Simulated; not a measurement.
Base system: Fe in the bcc (W type) structure (space group Im-3m, No. 229; ferromagnetic).

```yaml
crystal:
  lattice:
    - [-1.41592, 1.41592, 1.41592]
    - [1.41592, -1.41592, 1.41592]
    - [1.41592, 1.41592, -1.41592]
  atoms:
    - { symbol: Fe, position: [0.00000, 0.00000, 0.00000] }
```

The other end (x = 1) is Cr in the bcc (W type) structure (space group Im-3m, No. 229; non-magnetic): 11.55 Å³/atom, gap zero.

The values are results of PBE, PAW, 420 eV (no spin-orbit coupling), not measurements.

Perturbation: a fraction x = 0.25 of the Fe sites is given to Cr, ordered in a cell of 4 atoms (starting symmetry Immm) and fully relaxed.

Starting cell:

```
CrFe3
1.0
    0.00000     0.00000    -2.83588
   -2.83588     2.83588     0.00000
    4.25383     1.41794     1.41794
Cr Fe
1 3
Direct
  0.00000   0.00000   0.00000
  0.50000   0.50000   0.00000
  0.25000   0.75000   0.50000
  0.75000   0.25000   0.50000
```

Q: Predict the new mixing energy and deviation of the volume from the linear.

A: The mixing energy is +0.05 eV/atom (to 0.01 eV only: unlike meshes or grids); the deviation of the volume from the linear (Vegard-type) interpolation comes out as +0.6 %.

The magnetic state is the one reached from the starting moments; the real material's order can differ, and small cells can't hold many antiferromagnetic ones. These are small ordered cells, not random alloys; other orderings at the same x differ. Stability against distortions was not tested. In CrFe3 the Cr moment, started parallel to those of Fe, turned antiparallel (about −1.0 μB on Cr against +2.2 μB on each Fe); in pure Cr the starting moment died away. Other magnetic solutions may exist. Spin-polarised in the final run: CrFe3 and base; the other runs are not. Real Cr is antiferromagnetic at low temperature and ambient pressure, an order that this cell doesn't hold.
